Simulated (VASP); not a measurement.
# SiC: energy against the displacement of an atom

SiC (wurtzite, P6_3mc, 10.356 Å³/atom and stress up to 0.26 GPa in the relaxed cell, c along z) under a displacement u of the C atom at (1.539, 0.888, 1.896) Å, one of 4 in the cell, and of all its periodic images, along (1, 0, 0). PBEsol in VASP (plane waves, PAW), 600 eV, 12×12×6 Γ-centred mesh, Gaussian smearing 0.05 eV; the cell and the other atoms are held.

Here q stands for square of the displacement and y for E less E0.

```csv
square of the displacement (Å²),E less E0 (meV/cell)
0.0000,0.0
0.0004,3.9
0.0016,15.5
0.0049,47.4
0.0324,?
```

Taking a straight line for y over the 4 complete rows: Means: q 0.0017250, y 16.70. About the means, the sum of products is 0.14339 and the sum of squares of q is 1.4827e-5; the slope is their ratio. Least squares gives y = 0.02 + 9671·q. Residuals (row less fit): -0.02, 0.01, 0.01, -0.01; standard error 0.02 (degrees of freedom: 2). A mirror plane normal to the displacement makes the energy the same for u and −u. Twice the slope is the force constant of this zone-centre displacement, 19.34 ± 0.01 eV/Å².

Task: Predict the withheld y at q = 0.0324 from the fit, and compare with the calculation.

Result: y = 0.02 + 9671 × 0.0324 = 313.36 meV/cell. The calculation gives 318.1 meV/cell, 4.74 meV/cell above the prediction (1.5 % of the range of y in the table). The row lies outside the fitted rows, so this is an extrapolation. The scatter of the fitted rows lies at the last printed digit.

A polynomial of degree 2 through the 6 other runs of the series gives 318.2 there, so most of the miss is curvature that the fit leaves out. SiC is here the rare 2H polytype. Rows are the converged runs of the series near zero and its far end, less any whose ions stayed unrelaxed beside relaxed ones; series whose fitted rows scatter by over a few per cent of the range, as at a crossing or softening among them, aren't shown in this form. Most that stay on the fit to the last digits aren't either.
